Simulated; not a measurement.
Substrate model: beta-cristobalite SiO2(100) with geminal silanols, 2x2 cell, lowest Si atoms H-capped and held; cell 10.3 x 10.3 Å; in-plane lattice constant set by hand; about 5 Å thick over the host's atoms, 20 atoms held. Calculation: PBE-D3(BJ) (plane waves to 420 eV, PAW). k mesh 1 x 1 x 1. The slab states were run without spin polarisation. Slab thickness, cell and mesh are as stated and are not converged limits. Energies are static: no zero-point or thermal part. Each state was relaxed from one prepared geometry.

End state of this step: H2O attacks the fragment of TMG (twice exchanged) and alkane forms. Atoms near the product:

```csv
atom,x (Å),y (Å),z (Å)
Si(1),0.474,5.439,5.730
O(40),2.007,5.051,6.009
O(42),-0.372,5.598,7.120
H(43),-1.337,5.466,7.057
O(50),4.804,5.618,7.016
Ga(a0),3.334,4.533,7.087
C(a5),2.295,6.099,9.304
H(a6),2.358,6.594,10.281
H(a7),3.004,6.607,8.634
H(a8),1.277,6.166,8.908
O(c0),3.280,3.076,8.101
H(c1),2.565,5.044,9.462
H(c2),3.622,2.290,7.621
```

Question: What energy does it take to move CH4 into the gas, one a cell, with the surface relaxed behind it, and what are its closest contacts before it leaves?

Answer: 0.20 eV. Its closest contacts to the rest of the cell: H(c1)...O(c0) 2.50 Å, H(a8)...O(42) 2.50 Å, H(c1)...Ga(a0) 2.55 Å.

Here TMG is trimethylgallium. The cristobalite slab is an idealised model of a hydroxylated silica surface, not a relaxed bulk phase.
